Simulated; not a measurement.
For GePd₂ (P-62m, No. 189; the hexagonal Fe₂P-type phase), PBE (plane waves, PAW) gives:

| Quantity | Value |
|---|---|
| equilibrium lattice constant a | 6.780 Å |
| c axis length | 3.485 Å |

What does r²SCAN-D4 (PAW) give for the same quantities?


- lattice constant a: 6.681 Å (decreases by 1.5 %)
- lattice parameter c: 3.469 Å (drops by 0.5 %)

Changes are worked out from the printed values.

Unless a cell is named, each level is at its own relaxed cell (PBE 15.42, r²SCAN-D4 14.90 Å³/atom).

Caveats: the relaxation could not lower the start's symmetry, so the cell can be a saddle point above a distorted one (PBE, r²SCAN-D4). The program's density-functional and Hartree–Fock values are scalar-relativistic unless marked +SOC, with PAW data made under PBE.
